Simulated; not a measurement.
# Effect of x(Cu) = 0.75, 4 atoms, P4/mmm on Ag

The parent structure is Ag in the fcc (Cu type) structure (space group Fm-3m, No. 225; a = 4.149 Å).

The other end (x = 1) is Cu in the fcc (Cu type) structure (space group Fm-3m, No. 225): 11.96 Å³/atom, gap zero.

Perturbation: Cu replaces 75.0 % of the Ag, ordered in a cell of 4 atoms (starting symmetry P4/mmm) and fully relaxed.

The values are results of Kohn–Sham DFT with the PBE functional, run with PAW and 420 eV plane waves, scalar-relativistic without spin-orbit coupling, not measurements. Γ-centred 17×17×7 mesh, Fermi–Dirac width 0.05 eV, for the changed cell.

```json
[
 {"quantity": "volume per atom", "base": "17.85 Å³", "changed": "13.48 Å³", "shift": "-4.37 Å³"},
 {"quantity": "density", "base": "10.03 g/cm³", "changed": "9.19 g/cm³", "shift": "-0.84 g/cm³"},
 {"quantity": "shortest interatomic distance", "base": "5.543 bohr", "changed": "4.768 bohr", "shift": "-0.7760 bohr"},
 {"quantity": "band gap", "base": "zero", "changed": "zero", "shift": "–"},
 {"quantity": "mixing energy (to 0.01 eV only: unlike meshes or grids)", "base": "–", "changed": "+0.07 eV/atom", "shift": "–"}
]
```

Each cell is one ordered arrangement of few atoms, which overstates ordering effects compared with a random alloy. Whether these cells are dynamically stable was not tested. All final runs are without spin polarisation.
